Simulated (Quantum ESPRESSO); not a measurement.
Worked example: zone-centre phonon calculation of NaBr (Fm-3m, 2 atoms in the cell) in Quantum ESPRESSO.

Computed with PBE, PseudoDojo standard norm-conserving (PBE) pseudopotentials (plane waves; Quantum ESPRESSO).

```xyz
2
Lattice="0.0000 2.9701 2.9701 2.9701 0.0000 2.9701 2.9701 2.9701 0.0000" Properties=species:S:1:pos:R:3 pbc="T T T"
Na     0.0000     0.0000     0.0000
Br     2.9701     2.9701     2.9701
```

Reference input (self-consistent single point, DFT, PBE, plane waves, PseudoDojo standard norm-conserving (PBE) pseudopotentials): ecutwfc = 90 Ry; occupations = smearing; smearing = fermi-dirac; degauss = 0.00147 Ry; potentials = {Na: Na.upf, Br: Br.upf}; K_POINTS = automatic 7 7 7 0 0 0; conv_thr = 1e-11 Ry; mixing_beta = 0.7. This run's input differs from it in these lines:

```diff
@@ -13,8 +13,7 @@
    ecutwfc = 90,
-   occupations = 'smearing',
-   smearing = 'fermi-dirac',
-   degauss = 0.00147,
+   occupations = 'fixed',
+   nbnd = 12,
 /
 &electrons
-   conv_thr = 1.0e-11,
+   conv_thr = 7.3e-07,
    mixing_beta = 0.7,
```

Step 2 (ph.x):

```fortran
phonons at the zone centre
&inputph
   prefix = 'scf',
   outdir = './work',
   tr2_ph = 1.0d-14,
   fildyn = 'dyn.G',
   epsil = .true.,
/
0.0 0.0 0.0
```

Step 3 (dynmat.x):

```fortran
&input
   fildyn = 'dyn.G',
   asr = 'crystal',
/
```

Output (repeated stretches shortened):

Output of step 1:

```
     Self-consistent Calculation

     iteration #  1     ecut=    90.00 Ry     beta= 0.70

     Threshold (ethr) on eigenvalues was too large:
     Diagonalizing with lowered threshold

     total energy              =    -123.11848547 Ry
     estimated scf accuracy    <       0.03170005 Ry

     iteration #  2     ecut=    90.00 Ry     beta= 0.70

     total energy              =    -123.12607030 Ry
     estimated scf accuracy    <       0.00402549 Ry

     iteration #  3     ecut=    90.00 Ry     beta= 0.70

     total energy              =    -123.12686785 Ry
     estimated scf accuracy    <       0.00014604 Ry

     iteration #  4     ecut=    90.00 Ry     beta= 0.70

     total energy              =    -123.12688718 Ry
     estimated scf accuracy    <       0.00000422 Ry

     iteration #  5     ecut=    90.00 Ry     beta= 0.70
     End of self-consistent calculation

     highest occupied, lowest unoccupied level (ev):     1.5324    5.7353

!    total energy              =    -123.12688828 Ry
     estimated scf accuracy    <       0.00000011 Ry

     convergence has been achieved in   5 iterations

     Forces acting on atoms (cartesian axes, Ry/au):

     atom    1 type  1   force =     0.00000000    0.00000000   -0.00000000
     atom    2 type  2   force =     0.00000000    0.00000000    0.00000000

     Total force =     0.000000     Total SCF correction =     0.000000

          total   stress  (Ry/bohr**3)                   (kbar)     P=       10.47
   0.00007116   0.00000000   0.00000000           10.47        0.00        0.00
   0.00000000   0.00007116   0.00000000            0.00       10.47        0.00
   0.00000000   0.00000000   0.00007116            0.00        0.00       10.47

   JOB DONE.
```

Output of step 2:

```
     Reading xml data from directory:

     ./work/scf.save/

     G-vector sticks info
     --------------------
     sticks:   dense  smooth     PW     G-vecs:    dense   smooth      PW
     Sum        1555    1555    439                40821    40821    6231

     Reading collected, re-writing distributed wavefunctions in ./work/

     Number and degeneracy of irreps per q-point
       N         xq(1)         xq(2)         xq(3)   N irreps
       1   0.000000000   0.000000000   0.000000000       2
        3   3

     Calculation of q =    0.0000000   0.0000000   0.0000000

     phonons at the zone centre

     bravais-lattice index     =            0
     lattice parameter (alat)  =       7.9375  a.u.
     unit-cell volume          =     353.6135 (a.u.)^3
   [... lines left out ...]

     ./Br.upf
     Pseudo is Norm-conserving + core correction, Zval =  7.0
     Using radial grid of 1098 points,  6 beta functions with:

     Mode symmetry, O_h (m-3m)  point group:

     Electric field:
     Dielectric constant
     Born effective charges as d Force / d E

     Atomic displacements:
     There are    2 irreducible representations

     Representation     1      3 modes -  To be done

     Representation     2      3 modes -  To be done

     Alpha used in Ewald sum =   2.8000
     Electric Fields Calculation

      iter #   1   av.it.:   6.5
      thresh= 1.000E-02 alpha_mix =  0.700 |ddv_scf|^2 =  1.205E-07

      iter #   2   av.it.:  12.2
      thresh= 3.471E-05 alpha_mix =  0.700 |ddv_scf|^2 =  1.257E-08

   [... 2 blocks of this kind left out ...]

      iter #   5   av.it.:  12.4
      thresh= 1.185E-07 alpha_mix =  0.700 |ddv_scf|^2 =  6.667E-15

     End of electric fields calculation
          Dielectric constant in cartesian axis

          (       2.894152932       0.000000000      -0.000000000 )
          (       0.000000000       2.894152932       0.000000000 )
          (      -0.000000000       0.000000000       2.894152932 )

          Effective charges (d Force / dE) in cartesian axis without acoustic sum rule applied (asr)

           atom    1  Na    Mean Z*:        1.12967
      Ex  (        1.12967       -0.00000       -0.00000 )
      Ey  (       -0.00000        1.12967       -0.00000 )
      Ez  (       -0.00000       -0.00000        1.12967 )
           atom    2  Br    Mean Z*:       -1.13127
      Ex  (       -1.13127       -0.00000        0.00000 )
      Ey  (       -0.00000       -1.13127       -0.00000 )
      Ez  (        0.00000       -0.00000       -1.13127 )

          Effective charges Sum: Mean:       -0.00160
   [... lines left out ...]
     freq (    3) =       1.240363 [THz] =      41.374042 [cm-1]
     freq (    4) =       5.092494 [THz] =     169.867302 [cm-1]
     freq (    5) =       5.092494 [THz] =     169.867302 [cm-1]
     freq (    6) =       5.092494 [THz] =     169.867302 [cm-1]
 **************************************************************************

     Mode symmetry, O_h (m-3m)  point group:

     freq (   1-   3) =         41.4  [cm-1]   --> T_1u G_15  G_4- I
     freq (   4-   6) =        169.9  [cm-1]   --> T_1u G_15  G_4- I
   JOB DONE.
```

Output of step 3:

```
     diagonalizing the dynamical matrix ...

 q =      0.00000000     0.00000000     0.00000000
 **************************************************************************
     freq (    1) =      -0.000000 [THz] =      -0.000002 [cm-1]
 (  0.000000   0.000000     0.664890  -0.000000    -0.240670   0.000000   )
 (  0.000000   0.000000     0.664890  -0.000000    -0.240670   0.000000   )
     freq (    2) =      -0.000000 [THz] =      -0.000001 [cm-1]
 (  0.707107   0.000000     0.000000   0.000000     0.000000   0.000000   )
 (  0.707107  -0.000000     0.000000   0.000000     0.000000   0.000000   )
     freq (    3) =      -0.000000 [THz] =      -0.000001 [cm-1]
 (  0.000000   0.000000    -0.240670   0.000000    -0.664890   0.000000   )
 (  0.000000   0.000000    -0.240670   0.000000    -0.664890   0.000000   )
     freq (    4) =       4.537935 [THz] =     151.369219 [cm-1]
 (  0.000000   0.000000    -0.000000   0.000000    -0.961014   0.000000   )
 (  0.000000   0.000000    -0.000000   0.000000     0.276501   0.000000   )
     freq (    5) =       4.537935 [THz] =     151.369219 [cm-1]
 ( -0.961014   0.000000     0.000000   0.000000     0.000000   0.000000   )

     Polarizability (A^3 units)
     multiply by 0.612976 for Clausius-Mossotti correction
         7.898369    0.000000   -0.000000
         0.000000    7.898369    0.000000
        -0.000000    0.000000    7.898369

     IR activities are in (D/A)^2/amu units

# mode   [cm-1]    [THz]      IR
    1     -0.00   -0.0000    0.0000
    2     -0.00   -0.0000    0.0000
    3     -0.00   -0.0000    0.0000
    4    151.37    4.5379    1.6515
    5    151.37    4.5379    1.6515
    6    151.37    4.5379    1.6515

   JOB DONE.
```

The run converged in 5 iterations. 

Summary of the result:
```
Quantity                                                                                                  Result
----------------------------------------------------------------------------------------  ----------------------
Free energy E − TS                                                                                 -1675.2267 eV
Top of the valence band (on the code's own zero)                                                         1.53 eV
Gap on the k-point mesh                                                                                  4.20 eV
Pressure                                                                                                1.05 GPa
Zone-centre frequencies (cm⁻¹; negative means imaginary)                                  0, 0, 0, 151, 151, 151
ε∞ at this k-point mesh, which may be far from converged in small-gap cells (xx, yy, zz)        2.89, 2.89, 2.89
Born charges at this mesh (mean of the diagonal, e)                                            Na 1.13, Br -1.13
```

The starting cell has typed, rounded lattice constants, without a prior relaxation at this level. Its lattice was rescaled by up to half a per cent. The frequencies listed for the zone centre hold no LO-TO term. They have the acoustic sum rule imposed: before it, ph.x gives 41 cm⁻¹ for the acoustic modes, which should be zero, and 170 cm⁻¹ instead of 151 cm⁻¹ for the optical ones, so the optical frequency carries a sizeable numerical uncertainty.
